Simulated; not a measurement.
The reference is SnTe in the rock salt structure (space group Fm-3m, No. 225; a = 6.2348 Å).

Structures relaxed with Kohn–Sham DFT with the LDA functional, run with PAW and 420 eV plane waves, spin-orbit coupling left out.

Base:

Simulated powder pattern, Cu Kα, λ = 1.54184 Å (kinematic, ideal powder, no thermal factors, no anomalous dispersion; the 14 strongest lines at most, above 2 %, up to 2θ = 90°):

```csv
2θ (°),I/Imax (%),hkl
28.63,100,(200)
40.94,76,(220)
50.72,27,(222)
59.29,12,(400)
67.14,34,(420)
74.57,25,(422)
88.77,8.3,(440)
```

Now apply this change: the cell is scaled by 1.0250 in all directions, atoms relaxed at fixed cell.

Task: Predict the new powder pattern.

Result: 
Simulated powder pattern, Cu Kα, λ = 1.54184 Å (kinematic, ideal powder, no thermal factors, no anomalous dispersion; the 14 strongest lines at most, above 2 %, up to 2θ = 90°):

```csv
2θ (°),d (Å),I/Imax (%),hkl
27.92,3.195,100,(200)
39.90,2.259,76,(220)
49.40,1.845,27,(222)
57.70,1.598,13,(400)
65.30,1.429,35,(420)
72.45,1.304,26,(422)
86.06,1.130,8.2,(440)
```

The indices refer to the base's conventional cell; one index is shown for lines that coincide.

The cells carry an imposed strain or load. Whether these cells are dynamically stable was not tested. All final runs are without spin polarisation.
